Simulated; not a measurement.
Checking a run of the program on the (001) slab of Ni3Si (cut from a parent of space group no. 221; 12 atoms in the cell). The aim is a self-consistent single point with DFT, PBE, plane waves, PAW files.

Cell that was meant: a = 3.5451 Å, b = 3.5451 Å, c = 20.7750 Å, α = 90.00°, β = 90.00°, γ = 90.00°.

Part of the input:

Input:
```yaml
basis:
  ecutwfc: 420.0 eV
kpoints:
  mp_grid: { grid: [6, 6, 6] }
hamiltonian:
  xc: pbe
  pseudopotentials: { paw: { folder: ./paw }, kind: paw }
```

The program printed (abridged):

```
WARN dft: RAYON_NUM_THREADS=1 ignored (pool sized by the plan → 1); use --threads N
Pseudopotentials: kind: paw
   [... lines left out ...]
Bands: 105, of which v1, the nominal top of the filled ones, is band 87 counted from 1 (86 counted from 0)
Symmetry: 8 space group operations
Space group: P4mm (ITA 99), of the structure as read, at distance tolerance 6.4e-5 Å
k-points: 40 of 216 (time reversal used)
Initial density: superposition of atomic densities (neutral atoms: chi_scale 0, normalization atom)
Initial wavefunctions: pseudopotential atomic-orbital guess
Eigensolver: davidson
Functional: x = pbe(κ = 0.804, μ = 0.2195149727645171), c = pbe(β = 0.06672455060314922)
SCF iter   1: F=—  HF=-54472.392744 eV  |F-HF|=—  |Δ(HF+E_count)|=         —  Δρ=9.84e-2  dr2=5.12e1  ethr=3.10e-3  p=0.000 e·Å  D=2.40e-6 V/Å  ΔV_dip=-0.00 eV  dr2_dipole=1.02e1  V_vac-E_F(+/−)=9.17/9.17 eV  ⟨swp⟩=8.5  Hψ=19800  notcnv=0  defer=93
all-band conjugate gradients solve this SCF's bands
efield: sawtooth ramp at fractional position 0.9500 (placed from the atoms, in the widest stretch of the axis that holds none …
   [... lines left out ...]
WARN: efield: at this solve's end the planar-averaged density reaches 6.71e-5 e/Å³ inside the ramp window [0.9019, 0.0981] (bound 1e-5 e/Å³), and -1.63e-5 e/Å³ …
SCF 1 converged in 18 iterations: F = -54466.508226 eV  dr2 = 8.46e-8
Free energy (F): -54466.508226 eV
Internal energy: -54466.430576 eV  (E = F + TS)
E sigma→0 (E₀):  -54466.469401 eV
Entropy (-TS):   -0.077650 eV (-6.471 meV/atom)
Fermi energy:    6.286517 eV
Dipole field:    D = 0.015331 V/Å  (p = 0.022121 e·Å, saw-weighted, corrected)
Work function:   Φ+ = 4.5936 eV   Φ− = 4.9124 eV
Levels:          The Fermi level and band energies are counted from a zero that moves with the ramp; work functions are not
Vacuum region:   at the solve's end the planar-averaged density reaches 6.71e-5 e/Å³ inside the ramp window [0.9019, 0.0981] (bound 1e-5 e/Å³), and -1.63e-5 …
--- Forces (eV/Å), atoms counted from 1 ---
   [... lines left out ...]
  atom   7  Ni     0.00000000    -0.00000000     0.00961114
  atom   8  Ni    -0.00000000     0.00000000     0.00961114
  atom   9  Ni     0.00000000     0.00000000     0.16321618
  atom  10  Ni     0.00000000     0.00000000     0.22460379
  atom  11  Ni     0.00000000    -0.00000000     0.22460379
  atom  12  Ni     0.00000000     0.00000000     0.27541189
```

Question: Can these results be used? Check the input.

Answer: The results can be used. The input holds k-points along the vacuum direction, which can do harm: bands are flat across a wide vacuum, so extra points there mostly cost time. Here it left the results sound but wasted time, with 40 k-points to solve instead of 10. The run converged in 18 iterations, and against the sound input the free energy is nearly the same (within 1 meV/atom) and the largest force stays at 0.940 eV/Å.

An input that runs soundly differs in these lines (not the only fix; some lines may just follow from the change or write a value another way):
```diff
-  mp_grid: { grid: [6, 6, 6] }
+  mp_grid: { grid: [6, 6, 1] }
```

With that input, the run converged in 19 iterations: free energy E − TS (on the zero of these files) -54466.5082 eV; Fermi level (on the code's own zero) 6.29 eV; largest force (vector length) 0.940 eV/Å (DFT, PBE, plane waves, PAW files).

On the sound input: the starting cell has typed, rounded lattice constants, without a prior relaxation at this level. The slab is cut from that crystal, and its faces are unrelaxed. Its lattice was rescaled in the plane by a random factor within 2.5 % of one. Spin polarisation is off.
